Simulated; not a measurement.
The parent structure is BaTiHO2 (space group P4/mmm, No. 123; a = 4.0465 Å, c = 3.9857 Å; ferromagnetic; a hypothetical phase, not in the database extracts checked). Axes: x, y, z lie along a, b, c of the conventional cell.

Computed with Kohn–Sham DFT with the PBE functional, run with PAW and 420 eV plane waves, without spin-orbit coupling.

Strains are applied to the cell and any free atomic positions relax; under biaxial strain the out-of-plane vector relaxes too; under stress the whole cell relaxes.

One change was made to it. Results:

The energy increases by 15 meV/atom; the shortest interatomic distance drops by 0.089 Å (1.993 Å → 1.904 Å); the largest site moment drops by 0.07 μB to 0.42 μB.

**Question.** Which of these changes matches the shifts?
(A) uniaxial strain ε_zz = −4.46 %
(B) uniaxial stress, 5 GPa compression along z
(C) biaxial strain −2.63 %, plane normal [001], relaxed out of plane
(D) strain tensor (xx, yy, zz, yz, xz, xy) = (+0.15, −0.09, +0.26, +0.45, −0.85, +0.12) %

**Answer.** A, uniaxial strain ε_zz = −4.46 %. For comparison, the energy relative to the base in the other runs: biaxial strain −2.63 %, plane normal [001], relaxed out of plane gives +19 meV/atom; uniaxial stress, 5 GPa compression along z gives +6.0 meV/atom; strain tensor (xx, yy, zz, yz, xz, xy) = (+0.15, −0.09, +0.26, +0.45, −0.85, +0.12) % gives +1.1 meV/atom.

The magnetic state is the one reached from the starting moments; the real material's order can differ, and small cells can't hold many antiferromagnetic ones. Without a gap, meshes like the base's 12×12×12 leave anisotropic stresses uncertain by several tenths of a GPa, and small strain energies with them. Stability under load was not tested beyond the relaxation. No Hubbard U is applied, and correlation can decide whether such a compound is a metal.
